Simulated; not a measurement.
A periodic model of amorphous Al$_{28}$O$_{44}$Si: The frame is taken from the quench, at a set temperature of 300 K (mean kinetic temperature of the stretch 332 K), run with the CHGNet potential and a short-range wall. O atoms were pushed apart under 1.9 Å during the dynamics, to hinder bonds among them. The volume is set by the preparation, not predicted. It is a model cell: composition and starting density were chosen by hand, and all elements were melted together. The stretch lasted under a few ps.

```yaml
crystal:
  lattice:
    - [9.31406, 0.00000, 0.00000]
    - [0.00000, 9.31406, 0.00000]
    - [0.00000, 0.00000, 9.31406]
  atoms:
    - { symbol: Al, position: [0.86649, 0.01025, 0.26159] }
    - { symbol: Al, position: [0.04042, 0.32505, 0.27811] }
    - { symbol: Al, position: [0.33467, 0.88376, 0.90688] }
    - { symbol: Al, position: [0.36057, 0.95580, 0.45533] }
    - { symbol: Al, position: [0.49819, 0.18820, 0.69285] }
    - { symbol: Al, position: [0.79622, 0.98546, 0.72991] }
    - { symbol: Al, position: [0.56208, 0.48661, 0.86213] }
    - { symbol: Al, position: [0.97662, 0.57006, 0.07786] }
    - { symbol: Al, position: [0.89536, 0.69167, 0.80684] }
    - { symbol: Al, position: [0.70856, 0.83510, 0.40769] }
    - { symbol: Al, position: [0.05992, 0.10111, 0.01527] }
    - { symbol: Al, position: [0.77224, 0.50315, 0.56662] }
    - { symbol: Al, position: [0.45825, 0.00366, 0.19550] }
    - { symbol: Al, position: [0.88432, 0.23811, 0.51689] }
    - { symbol: Al, position: [0.15117, 0.83151, 0.20243] }
    - { symbol: Al, position: [0.73336, 0.34060, 0.15112] }
    - { symbol: Al, position: [0.79556, 0.26668, 0.83813] }
    - { symbol: Al, position: [0.30172, 0.31953, 0.17808] }
    - { symbol: Al, position: [0.30146, 0.67244, 0.59525] }
    - { symbol: Al, position: [0.53177, 0.56151, 0.36327] }
    - { symbol: Al, position: [0.03905, 0.61102, 0.44831] }
    - { symbol: Al, position: [0.66971, 0.79196, 0.03140] }
    - { symbol: Al, position: [0.21966, 0.10054, 0.72816] }
    - { symbol: Al, position: [0.02090, 0.92100, 0.56358] }
    - { symbol: Al, position: [0.55906, 0.78443, 0.70078] }
    - { symbol: Al, position: [0.57521, 0.22399, 0.36953] }
    - { symbol: Al, position: [0.29373, 0.36597, 0.52963] }
    - { symbol: Al, position: [0.06245, 0.44011, 0.72974] }
    - { symbol: O, position: [0.18712, 0.01440, 0.89810] }
    - { symbol: O, position: [0.33325, 0.47379, 0.06835] }
    - { symbol: O, position: [0.14181, 0.23345, 0.11830] }
    - { symbol: O, position: [0.82262, 0.66715, 0.00295] }
    - { symbol: O, position: [0.44977, 0.67618, 0.24707] }
    - { symbol: O, position: [0.44400, 0.79756, 0.52304] }
    - { symbol: O, position: [0.65546, 0.58271, 0.72509] }
    - { symbol: O, position: [0.53127, 0.01345, 0.37017] }
    - { symbol: O, position: [0.90777, 0.41835, 0.16228] }
    - { symbol: O, position: [0.71616, 0.87082, 0.20314] }
    - { symbol: O, position: [0.25749, 0.75387, 0.04579] }
    - { symbol: O, position: [0.18809, 0.29489, 0.69220] }
    - { symbol: O, position: [0.73465, 0.16727, 0.22968] }
    - { symbol: O, position: [0.59336, 0.40625, 0.26747] }
    - { symbol: O, position: [0.06893, 0.65647, 0.23597] }
    - { symbol: O, position: [0.22021, 0.37418, 0.33868] }
    - { symbol: O, position: [0.92436, 0.61940, 0.61720] }
    - { symbol: O, position: [0.68217, 0.14992, 0.75042] }
    - { symbol: O, position: [0.95447, 0.43179, 0.43459] }
    - { symbol: O, position: [0.40812, 0.03844, 0.75788] }
    - { symbol: O, position: [0.53501, 0.64409, 0.97921] }
    - { symbol: O, position: [0.69809, 0.37931, 0.96014] }
    - { symbol: O, position: [0.28540, 0.94188, 0.27486] }
    - { symbol: O, position: [0.02201, 0.95822, 0.14650] }
    - { symbol: O, position: [0.44550, 0.19396, 0.19340] }
    - { symbol: O, position: [0.97416, 0.15676, 0.35893] }
    - { symbol: O, position: [0.89962, 0.88844, 0.41404] }
    - { symbol: O, position: [0.20120, 0.01349, 0.55856] }
    - { symbol: O, position: [0.37543, 0.73349, 0.77179] }
    - { symbol: O, position: [0.42300, 0.22082, 0.50765] }
    - { symbol: O, position: [0.17025, 0.52355, 0.59657] }
    - { symbol: O, position: [0.94912, 0.86704, 0.74972] }
    - { symbol: O, position: [0.01668, 0.55081, 0.88210] }
    - { symbol: O, position: [0.69220, 0.89213, 0.59110] }
    - { symbol: O, position: [0.68776, 0.85976, 0.84536] }
    - { symbol: O, position: [0.15104, 0.76283, 0.48998] }
    - { symbol: O, position: [0.94403, 0.08680, 0.62624] }
    - { symbol: O, position: [0.42202, 0.52038, 0.51087] }
    - { symbol: O, position: [0.90413, 0.14665, 0.93007] }
    - { symbol: O, position: [0.70758, 0.31586, 0.49772] }
    - { symbol: O, position: [0.88732, 0.36560, 0.69886] }
    - { symbol: O, position: [0.69081, 0.63654, 0.43692] }
    - { symbol: O, position: [0.46063, 0.35166, 0.77739] }
    - { symbol: O, position: [0.47878, 0.91520, 0.02947] }
    - { symbol: Si, position: [0.38851, 0.63375, 0.09156] }
```

Computed with PBE, scalar-relativistic without spin-orbit coupling (plane waves to 420 eV, PAW). Sampling: the zone centre alone; Fermi-Dirac width 0.02 eV; no spin polarisation.

Problem. What static pressure (without the ions' kinetic part) does the frame have on this sampling and cutoff?

Solution. -2.81 GPa

Problem. List the forces that the calculation returns.

Solution. 
| atom | Fx | Fy | Fz |
|---|---|---|---|
| Al1 | 0.71 | 1.10 | -0.71 |
| Al2 | -1.16 | -1.15 | 0.86 |
| Al3 | 0.77 | 0.07 | -0.71 |
| Al4 | -0.62 | -0.19 | 0.45 |
| Al5 | 1.81 | 1.15 | 0.98 |
| Al6 | -0.92 | 0.08 | 0.35 |
| Al7 | 0.18 | -0.78 | -0.18 |
| Al8 | -1.10 | 1.42 | -0.73 |
| Al9 | -1.07 | -0.08 | -0.14 |
| Al10 | -0.55 | -1.01 | 0.80 |
| Al11 | 0.12 | -1.42 | 0.41 |
| Al12 | -0.37 | 0.54 | 0.24 |
| Al13 | -0.39 | 0.34 | -1.09 |
| Al14 | 1.05 | 0.24 | 0.15 |
| Al15 | 0.15 | -0.70 | -0.01 |
| Al16 | -0.79 | 0.16 | -0.61 |
| Al17 | 0.12 | 0.20 | 0.70 |
| Al18 | 1.70 | -0.80 | -1.36 |
| Al19 | 1.10 | 0.11 | -1.18 |
| Al20 | 0.76 | -0.68 | 1.03 |
| Al21 | 0.06 | -0.61 | 0.82 |
| Al22 | -0.32 | 0.27 | -1.22 |
| Al23 | 0.21 | 0.52 | -0.69 |
| Al24 | 1.30 | -0.57 | -0.34 |
| Al25 | 1.43 | 0.04 | -0.94 |
| Al26 | 0.03 | -0.01 | -1.37 |
| Al27 | 0.27 | 1.61 | 0.19 |
| Al28 | -0.07 | 0.46 | -0.31 |
| O29 | -0.57 | 0.22 | 0.12 |
| O30 | -0.54 | -0.96 | 0.29 |
| O31 | -0.20 | 1.17 | 0.27 |
| O32 | 0.73 | 1.12 | -0.11 |
| O33 | -0.61 | 0.57 | -0.77 |
| O34 | -0.59 | -0.13 | 0.87 |
| O35 | 0.57 | 0.72 | -0.75 |
| O36 | 1.17 | -0.16 | 1.10 |
| O37 | 0.79 | -0.70 | -0.09 |
| O38 | 0.44 | 0.19 | 1.08 |
| O39 | -0.09 | -0.09 | 0.02 |
| O40 | -0.11 | -2.39 | 0.41 |
| O41 | -0.04 | -0.56 | 0.22 |
| O42 | -0.23 | 0.38 | -0.02 |
| O43 | -0.73 | -0.38 | 0.01 |
| O44 | -0.12 | -0.14 | 1.07 |
| O45 | -0.91 | 0.59 | 0.49 |
| O46 | -0.50 | -0.77 | -0.87 |
| O47 | 0.30 | -0.52 | -0.51 |
| O48 | -1.03 | -0.25 | -0.38 |
| O49 | -0.86 | -0.60 | 1.35 |
| O50 | -0.03 | -0.32 | 0.41 |
| O51 | 0.73 | 0.01 | 0.28 |
| O52 | -0.95 | 0.47 | -0.66 |
| O53 | -0.96 | 0.44 | 0.01 |
| O54 | -0.29 | 1.29 | -0.21 |
| O55 | -0.60 | -0.13 | -0.94 |
| O56 | 0.19 | -0.05 | 0.47 |
| O57 | -0.55 | 0.92 | 0.29 |
| O58 | 0.55 | -0.27 | 0.67 |
| O59 | 1.06 | 0.55 | -0.44 |
| O60 | 1.11 | -1.14 | -0.22 |
| O61 | 1.37 | -0.38 | 0.35 |
| O62 | -0.61 | -0.08 | -0.04 |
| O63 | -0.39 | -0.59 | 0.69 |
| O64 | -0.44 | 0.33 | 0.30 |
| O65 | -1.65 | 1.13 | 0.08 |
| O66 | -1.27 | -0.36 | 0.13 |
| O67 | 0.06 | 0.31 | -0.01 |
| O68 | -0.16 | -0.70 | 0.33 |
| O69 | -0.40 | -0.90 | -0.01 |
| O70 | 0.46 | 0.39 | -0.67 |
| O71 | 0.38 | 0.48 | 0.25 |
| O72 | 0.64 | 0.23 | 0.76 |
| Si73 | 0.47 | 0.77 | -1.01 |
(forces in eV/Å)
